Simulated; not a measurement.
ZnO under load (space group P6_3mc), PBE with spin-orbit coupling, rigid bands run with an electronic-structure code. Condition of this run: hydrostatic pressure of 2.2 GPa (compression positive) (the target of the relaxation). Band gap 0.81 eV, N_c = 1.61e18 cm⁻³ and N_v = 7.82e19 cm⁻³ at 300 K, conductivity masses along x (a = (3.21, 0.00, 0.00) Å; b = (-1.61, 2.78, 0.00) Å; c = (0.00, 0.00, 5.19) Å) of 0.171 mₑ (electrons) and 1.83 mₑ (holes). Take k_BT = 0.02585 eV.

What built-in voltage has an abrupt junction with N_A = 1e17 and N_D = 1e17 cm⁻³, all dopants ionised?

V_bi = E_g/e − (k_BT/e) ln(N_c N_v/(N_A N_D)) = 0.81 − 0.02585 × 9.44 = 0.57 V, for the computed gap.

What thermal injection velocity √(2k_BT/πm) limits a ballistic channel along the direction named?

1.30e7 cm/s for electrons and 3.98e6 cm/s for holes, a ratio of √(m_h/m_e) = 3.27, for dilute carriers.

Find the intrinsic carrier density and the intrinsic Fermi level.

n_i = √(N_c N_v) exp(−E_g/2k_BT) = 1.12e19 × exp(−15.67) = 1.8e12 cm⁻³. The level lies (k_BT/2) ln(N_v/N_c) = 50 meV from mid-gap (positive towards the conduction band). Each 0.1 eV added to the gap lowers n_i by a factor of 6.9.

Rigid bands with the computed gap; masses take one relaxation time for all states. Geometry: cell and atoms relaxed with PBEsol.
